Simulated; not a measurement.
**Effective masses and thermopower of MgO under load (space group I4/mmm)**

Input:

```
MgO
1.0
    0.00000     2.08882     2.11854
    2.08882     0.00000     2.11854
    2.08882     2.08882     0.00000
Mg O
1 1
Direct
  0.00000   0.00000   0.00000
  0.50000   0.50000   0.50000
```

Computed with PBE, rigid bands (plane waves, PAW, scalar-relativistic). Condition of this run: biaxial stress in (001) of 3 GPa (compression positive) (the target of the relaxation). Cell: cell and atoms relaxed with PBEsol, then loaded as said.

| Item | Result |
|---|---|
| band gap | 4.83 eV |
| electron conductivity mass (300 K, dilute) | 0.36 (x), 0.36 (y), 0.35 (z) mₑ |
| hole conductivity mass (300 K, dilute) | 2.3 mₑ |
| effective density of states N_c (300 K) | 5.5e18 cm⁻³ |
| effective density of states N_v (300 K) | 1.5e20 cm⁻³ |
| density-of-states mass, electrons | 0.37 mₑ |
| density-of-states mass, holes | 3.4 mₑ |
| Seebeck coefficient, n-type 1e19 cm⁻³, 300 K | -174 μV/K |
| best n-type power factor at 300 K for τ = 10 fs (best axis; densities from 1e16 to 1e21 cm⁻³ tried, whether or not they can be reached) | 2.4 μW/(cm·K²) at 3e19 cm⁻³ |
| Seebeck coefficient, p-type 1e19 cm⁻³, 300 K | 496 μV/K |

Rigid bands; masses and Seebeck coefficients take one relaxation time τ for all states and one kind of carrier; polarons and phonon drag are left out. Spin-orbit coupling is left out. Geometry: cell and atoms relaxed with PBEsol.
